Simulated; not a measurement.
Where the default PAW files enter, the runs use the earlier of the program's two default sets.

Data:

```xyz
8
Lattice="3.7696 0.0000 0.0000 0.0000 15.9605 0.0000 1.8848 0.0000 3.2645" Properties=species:S:1:pos:R:3 pbc="T T T"
Ga     1.8848    13.1926     1.0882
Ga     3.7696     2.7679     2.1764
Ga     3.7696     5.2123     2.1764
Ga     1.8848    10.7482     1.0882
Se     1.8848     6.3907     1.0882
Se     3.7696     9.5698     2.1764
Se     3.7696    14.3710     2.1764
Se     1.8848     1.5896     1.0882
```

Space group of this cell: P6_3/mmc. The cell was relaxed by PBE-D3(BJ).

Transport runs along the normal of the first two printed cell vectors, the (100) plane of the conventional cell.

The gap is the functional's own. No spin-orbit coupling. Mid-gap values are those at the computed energy nearest the middle.

Compute, with r2SCAN run with an electronic-structure code, the band gap and the smallest decay constant κ at mid-gap.

Gap 1.36 eV on a 10×2×10 mesh; κ = 0.130 1/Å, at the zone centre.
